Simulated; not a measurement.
## Smallest direct gap on the k points sampled of ZnS (P3m1, No. 156, 32 atoms in the cell; start mp-556950; a measured phase of this formula has another space group) at several levels of theory

No measured value is used here.

```json
[
 {"level (code)": "LDA", "value (eV)": "2.14"},
 {"level (code)": "PBEsol", "value (eV)": "2.10"},
 {"level (code)": "r²SCAN", "value (eV)": "2.72"},
 {"level (code)": "r²SCAN+rVV10", "value (eV)": "2.72"}
]
```

Computed values are for a static lattice.  Each level is taken at its own relaxed cell. Cutoffs differ between the levels. The program's density-functional and Hartree–Fock values are scalar-relativistic unless marked +SOC, with PAW data made under PBE.

A start named mp-… is a Materials Project structure, which need not be a measured phase.

The program is a code for electronic structure.
